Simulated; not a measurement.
Fermi-surface data of Si under load (space group I4_1/amd)

```
Si
1.0
    0.00000     2.82751     2.40119
    2.82751     0.00000     2.40119
    2.82751     2.82751     0.00000
Si
2
Direct
  0.00000   0.00000   0.00000
  0.25000   0.25000   0.25000
```

Calculation: PBE with spin-orbit coupling, rigid bands (plane waves, PAW). Condition of this run: uniaxial stress along [001] of 9 GPa (compression positive) (the target of the relaxation). Cell: cell and atoms relaxed with PBEsol, then loaded as said.

| Quantity | Result |
|---|---|
| density of states at the Fermi level | 0.238 states/(eV·cell), both spins |
| bare Sommerfeld coefficient | 0.28 mJ/(mol of atoms·K²) |
| Drude plasma energy | 2.5 (x), 2.5 (y), 1.75 (z) eV |
| root-mean-square Fermi velocity | 5.7e5 m/s |
| resistivity times τ | 78 (x), 78 (y), 160 (z) ×10⁻²² Ω·m·s |

A metal at this level (no band gap); rigid bands, thermally averaged at 300 K, both spins. τ is one relaxation time for all states.
